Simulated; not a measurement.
Results of PBEsol (PAW) for ZnS (P3m1, No. 156, 28 atoms in the cell; start mp-556392; a measured phase of this formula has another space group).

Settings: plane-wave cutoff 520 eV, 12×12×1 k mesh (along the axes of the cell as run), Fermi–Dirac smearing 0.01 eV, scalar-relativistic PAW data made under PBE.

Cell (relaxed at this level):

Space group P3m1 (No. 156); a = b = 3.7858 Å, c = 43.3394 Å, α = β = 90.00°, γ = 120.00°

```json
[
 {"atom": "Zn", "site": "1a", "symmetry": "3m.", "x": "0.0000", "y": "0.0000", "z": "0.1429"},
 {"atom": "Zn", "site": "1c", "symmetry": "3m.", "x": "0.6667", "y": "0.3333", "z": "0.0716"},
 {"atom": "Zn", "site": "1a", "symmetry": "3m.", "x": "0.0000", "y": "0.0000", "z": "0.5713"},
 {"atom": "Zn", "site": "1b", "symmetry": "3m.", "x": "0.3333", "y": "0.6667", "z": "0.2143"},
 {"atom": "Zn", "site": "1b", "symmetry": "3m.", "x": "0.3333", "y": "0.6667", "z": "0.7858"},
 {"atom": "Zn", "site": "1c", "symmetry": "3m.", "x": "0.6667", "y": "0.3333", "z": "0.6428"},
 {"atom": "Zn", "site": "1c", "symmetry": "3m.", "x": "0.6667", "y": "0.3333", "z": "0.4286"},
 {"atom": "Zn", "site": "1a", "symmetry": "3m.", "x": "0.0000", "y": "0.0000", "z": "0.8572"},
 {"atom": "Zn", "site": "1c", "symmetry": "3m.", "x": "0.6667", "y": "0.3333", "z": "0.9286"},
 {"atom": "Zn", "site": "1a", "symmetry": "3m.", "x": "0.0000", "y": "0.0000", "z": "0.7143"},
 {"atom": "Zn", "site": "1c", "symmetry": "3m.", "x": "0.6667", "y": "0.3333", "z": "0.2857"},
 {"atom": "Zn", "site": "1a", "symmetry": "3m.", "x": "0.0000", "y": "0.0000", "z": "0.3571"},
 {"atom": "Zn", "site": "1b", "symmetry": "3m.", "x": "0.3333", "y": "0.6667", "z": "0.0001"},
 {"atom": "Zn", "site": "1b", "symmetry": "3m.", "x": "0.3333", "y": "0.6667", "z": "0.5000"},
 {"atom": "S", "site": "1b", "symmetry": "3m.", "x": "0.3333", "y": "0.6667", "z": "0.5535"},
 {"atom": "S", "site": "1c", "symmetry": "3m.", "x": "0.6667", "y": "0.3333", "z": "0.4821"},
 {"atom": "S", "site": "1a", "symmetry": "3m.", "x": "0.0000", "y": "0.0000", "z": "0.1964"},
 {"atom": "S", "site": "1c", "symmetry": "3m.", "x": "0.6667", "y": "0.3333", "z": "0.3392"},
 {"atom": "S", "site": "1a", "symmetry": "3m.", "x": "0.0000", "y": "0.0000", "z": "0.9107"},
 {"atom": "S", "site": "1b", "symmetry": "3m.", "x": "0.3333", "y": "0.6667", "z": "0.8394"},
 {"atom": "S", "site": "1a", "symmetry": "3m.", "x": "0.0000", "y": "0.0000", "z": "0.7678"},
 {"atom": "S", "site": "1b", "symmetry": "3m.", "x": "0.3333", "y": "0.6667", "z": "0.2678"},
 {"atom": "S", "site": "1c", "symmetry": "3m.", "x": "0.6667", "y": "0.3333", "z": "0.6964"},
 {"atom": "S", "site": "1a", "symmetry": "3m.", "x": "0.0000", "y": "0.0000", "z": "0.4107"},
 {"atom": "S", "site": "1b", "symmetry": "3m.", "x": "0.3333", "y": "0.6667", "z": "0.0537"},
 {"atom": "S", "site": "1a", "symmetry": "3m.", "x": "0.0000", "y": "0.0000", "z": "0.6249"},
 {"atom": "S", "site": "1c", "symmetry": "3m.", "x": "0.6667", "y": "0.3333", "z": "0.9821"},
 {"atom": "S", "site": "1c", "symmetry": "3m.", "x": "0.6667", "y": "0.3333", "z": "0.1251"}
]
```

Estimate the band gap that the calculation returns.


band gap: 2.11 eV (direct)

Computed values are for the static lattice.

The result took very roughly 12 core-minutes.

A start named mp-… is a Materials Project structure, which need not be a measured phase.

The program is a first-principles code.
